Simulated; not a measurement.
```
CELL_PARAMETERS angstrom
      0.00000     2.85283     2.90989
      2.85283     0.00000     2.90989
      2.85283     2.85283     0.00000
ATOMIC_POSITIONS crystal
  Li 0.25000 0.25000 0.25000
  Li 0.75000 0.75000 0.75000
  S  0.00000 0.00000 0.00000
```

No spin polarisation.

Computed with PBE, scalar-relativistic without spin-orbit coupling. Γ-centred 10×10×10 mesh, Fermi–Dirac width 0.05 eV.

Estimate the smallest direct gap.

4.12 eV.

What valence-band top at Γ (three highest levels, from the VBM) does the calculation give?

0.00, 0.00, -0.07 eV.

The cells carry an imposed strain or load. Whether these cells are dynamically stable was not tested. The cell was made from Li$_{2}$S in the anti-fluorite structure (space group Fm-3m, No. 225) by this change: uniaxial strain ε_zz = +2.00 %.
